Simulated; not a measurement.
Effect of biaxial strain +4.56 %, plane normal [001] on BaH₂

The reference is BaH$_{2}$ (space group P-3m1, No. 164; a = 4.036 Å, c = 3.459 Å). Axes: x lies along a and z along c of the hexagonal cell.

One thing is altered: tensile biaxial strain of 4.56 % in the plane normal to [001], as in epitaxy on a mismatched substrate; the out-of-plane cell vector and the atoms relax.

Calculations: DFT with PBE-D3(BJ), PAW potentials and a 420 eV plane-wave cutoff, no spin-orbit coupling. Γ-centred 9×9×10 mesh, Fermi–Dirac width 0.05 eV.

```json
[
 {"quantity": "volume per atom", "base": "16.26 Å³", "changed": "18.94 Å³", "shift": "+2.68 Å³"},
 {"quantity": "space group", "base": "P-3m1 (No. 164)", "changed": "P-3m1 (No. 164)", "shift": "–"},
 {"quantity": "shortest interatomic distance", "base": "2.500 Å (H–H)", "changed": "2.686 Å (Ba–H)", "shift": "+0.187 Å (between different pairs)"},
 {"quantity": "pressure", "base": "0.00 GPa", "changed": "-1.58 GPa", "shift": "-1.58 GPa"},
 {"quantity": "band gap", "base": "0.71 eV", "changed": "1.13 eV", "shift": "+0.42 eV"},
 {"quantity": "gap character", "base": "direct at Γ", "changed": "direct at Γ", "shift": "–"},
 {"quantity": "width of the top valence band", "base": "3.01 eV", "changed": "2.17 eV", "shift": "-0.84 eV"},
 {"quantity": "electron mass (principal values)", "base": "0.29, 1.4, 1.4 mₑ", "changed": "0.30, 1.8, 1.8 mₑ", "shift": "–"},
 {"quantity": "out-of-plane strain", "base": "–", "changed": "+6.55 %", "shift": "–"},
 {"quantity": "ratio −ε⊥/ε∥", "base": "–", "changed": "-1.44", "shift": "–"},
 {"quantity": "mean in-plane stress (compression positive)", "base": "–", "changed": "-2.4 GPa", "shift": "–"}
]
```

Final structure (turned so that z lies along the plane normal):

```yaml
crystal:
  lattice:
    - [4.21956, 0.00000, 0.00000]
    - [2.10978, 3.65425, 0.00000]
    - [0.00000, 0.00000, 3.68519]
  atoms:
    - { symbol: Ba, position: [0.00000, 0.00000, 0.00000] }
    - { symbol: H, position: [0.33333, 0.33333, 0.30702] }
    - { symbol: H, position: [0.66667, 0.66667, 0.69298] }
```

Effective masses come from finite differences of ±0.01 Å⁻¹. No symmetry-breaking start was tried, so stability is untested. BaH2 in this CdI2-type structure is a hypothetical phase, even unstrained: at ambient conditions the real material is orthorhombic (cotunnite type).
